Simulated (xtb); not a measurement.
xtb 6.7.1, GFN2-xTB: Cd(hfac)(nacnac)(OH2)2, 43 atoms. The geometry is a generated start, not checked to be a minimum at this level.

```yaml
method: GFN2-xTB
"--acc": 1 (default)
"--etemp (K)": 300 (default)
detailed input (--input): "none: ANC optimiser, Lindh (1995) Hessian, microcycle=20, maxdispl=1.0, hlow=0.01 (default)"
basis_functions: 118
valence_electrons: 144
```

Charge 0 and multiplicity 1 are set for this test and not shown to be the ground state.

The structure is relaxed from this start with --opt LEVEL for the levels crude, sloppy, loose, lax, normal, tight, vtight, extreme, once each. Up to the end of the extreme run atoms move by at most 0.95 Å along an axis.

Choose the cheapest level whose final energy lies within 1 meV of that of extreme.

tight: 75 cycles against 87, ending 0.058 meV above.

| level | cycles | energy above the extreme run (meV) | gradient norm (eV/Å) |
|---|---|---|---|
| crude | 1 | 26 | 0.13 |
| sloppy | 1 | 26 | 0.13 |
| loose | 1 | 26 | 0.13 |
| lax | 4 | 25 | 0.11 |
| normal | 21 | 20 | 0.042 |
| tight | 75 | 0.058 | 0.011 |
| vtight | 82 | under 0.01 | 0.0082 |
| extreme | 87 | — | 0.0061 |
